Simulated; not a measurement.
Several settings converged on KNbO3 (P4mm, 5 atoms in the cell)

```xyz
5
Lattice="4.0330 0.0000 0.0000 0.0000 4.0330 0.0000 0.0000 0.0000 4.1308" Properties=species:S:1:pos:R:3 pbc="T T T"
K      2.0165     2.0165     2.0652
Nb     0.0000     0.0000     0.0616
O      2.0165     0.0000     4.0240
O      0.0000     2.0165     4.0240
O      0.0000     0.0000     1.9483
```

Base method: PBE (plane waves, PAW).

Base settings: basis.ecutwfc = 30.9 Ry; kpoints.mp_grid.grid = 6 6 6; hamiltonian.xc = pbe; hamiltonian.pseudopotentials = {kind: paw} (the program's default PAW files); scf.occupations.method = fermi_dirac; scf.occupations.width = 0.0007 Ry.

**The force threshold of a relaxation**

On KNbO3 (P4mm, 5 atoms in the cell): one atom moved by 0.15 angstrom.

In this ladder: relax = atoms.

The mesh stays at the base's, so the ladder's end is converged at best in this setting alone.

Only quantities that move along the ladder and can be compared are tabulated.

```csv
relax.f_tol,free energy less the last step's (meV/atom),largest force left (eV/Å),relaxation steps
0.2 eV/Å,0.19,0.1749,3
0.05 eV/Å,0.00,0.0110,5
0.02 eV/Å,0.01,0.0117,6
0.001 eV/Å,0.00,0.0003,8
```

Coarsest relax.f_tol in this ladder that leaves no force above 0.02 eV/Å: 0.05 eV/Å, where the largest force left is 0.0110 eV/Å.

Coarsest relax.f_tol that holds the free energy within 0.1 meV/atom of the last step, with all finer ones: 0.05 eV/Å; the step before is off by 0.19 meV/atom.

**The dielectric constant against shifted meshes**

In this ladder: scf.occupations.method = fixed; scf.occupations.width = default; kpoints.mp_grid.shift = 0.5 0.5 0.5; dielectric = true; dielectric.field_mesh = kpoints.

Only quantities that move along the ladder and can be compared are tabulated.

| kpoints.mp_grid.grid | largest Born charge (mean of the diagonal) (e) | mean ε∞ |
|---|---|---|
| 2 2 2 | 7.887 | 4.851 |
| 4 4 3 | 8.397 | 5.573 |
| 5 5 5 | 8.471 | 5.709 |
| 12 12 12 | 8.487 | 5.784 |

Coarsest kpoints.mp_grid.grid that holds the mean ε∞ within 0.5 of the last step, with all finer ones: 4 4 3; the step before is off by 0.93.

Coarsest kpoints.mp_grid.grid that holds the largest Born charge (mean of the diagonal) within 0.05 e of the last step, with all finer ones: 5 5 5; the step before is off by 0.090 e.

The mean ε∞ of the last two meshes agrees within 2 %.

On the base run: the starting cell comes from a database of computed structures (which also holds hypothetical and non-ambient phases and stackings), without a prior relaxation at this level. Its lattice was rescaled by up to half a per cent.

Keys are those of the program.
